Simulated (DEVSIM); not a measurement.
Device: TiN/SiO2/p-Si capacitor, at 250 K.

```
layer (left to right)  material  thickness (nm)  Na (cm⁻³)
---------------------  --------  --------------  ---------
1                          SiO2            19.0          -
2                            Si            4100       1e16
```

Metal gate on the left, work function 4.7 eV. Fixed charge at the semiconductor interface 3.1e10 cm⁻² (in units of +e); no interface traps.

The device is made up for the run: typed textbook-type constants, with dimensions and the other settings drawn at random. Values at 300 K; Nc and Nv go as T^1.5, mobilities as T to minus their exponent, the gap by Varshni's rule with the affinity fixed.

```tsv
parameter	SiO2	Si
gap (eV)	9	1.124
affinity (eV)	0.9	4.05
permittivity	3.9	11.7
Nc (cm⁻³)	-	2.86e19
Nv (cm⁻³)	-	3.1e19
Varshni α (eV/K)	-	0.000473
Varshni β (K)	-	636
```

DEVSIM, 1D Poisson equation in equilibrium, Boltzmann statistics, complete ionisation; no quantum confinement or tunnelling. Metal contacts follow the ideal Schottky-Mott rule: no Fermi-level pinning, no interface dipoles.

Q: Give the band bending (positive: bands bend down) and minority sheet density.

A: 
```json
[
 {"Vg (V)": "-2", "ψs (V)": "-0.150", "minority carriers (cm⁻²)": "< 1e8"},
 {"Vg (V)": "-1.7", "ψs (V)": "-0.140", "minority carriers (cm⁻²)": "< 1e8"},
 {"Vg (V)": "-1.4", "ψs (V)": "-0.129", "minority carriers (cm⁻²)": "< 1e8"},
 {"Vg (V)": "-1.1", "ψs (V)": "-0.114", "minority carriers (cm⁻²)": "< 1e8"},
 {"Vg (V)": "-0.8", "ψs (V)": "-0.090", "minority carriers (cm⁻²)": "< 1e8"},
 {"Vg (V)": "-0.5", "ψs (V)": "-0.046", "minority carriers (cm⁻²)": "< 1e8"},
 {"Vg (V)": "-0.2", "ψs (V)": "0.073", "minority carriers (cm⁻²)": "< 1e8"},
 {"Vg (V)": "0.1", "ψs (V)": "0.284", "minority carriers (cm⁻²)": "< 1e8"},
 {"Vg (V)": "0.4", "ψs (V)": "0.522", "minority carriers (cm⁻²)": "< 1e8"},
 {"Vg (V)": "0.7", "ψs (V)": "0.771", "minority carriers (cm⁻²)": "1.0e9"},
 {"Vg (V)": "1", "ψs (V)": "0.890", "minority carriers (cm⁻²)": "1.8e11"},
 {"Vg (V)": "1.3", "ψs (V)": "0.918", "minority carriers (cm⁻²)": "4.9e11"},
 {"Vg (V)": "1.6", "ψs (V)": "0.934", "minority carriers (cm⁻²)": "8.1e11"},
 {"Vg (V)": "1.9", "ψs (V)": "0.945", "minority carriers (cm⁻²)": "1.1e12"},
 {"Vg (V)": "2.2", "ψs (V)": "0.954", "minority carriers (cm⁻²)": "1.5e12"},
 {"Vg (V)": "2.5", "ψs (V)": "0.962", "minority carriers (cm⁻²)": "1.8e12"},
 {"Vg (V)": "2.8", "ψs (V)": "0.968", "minority carriers (cm⁻²)": "2.1e12"}
]
```
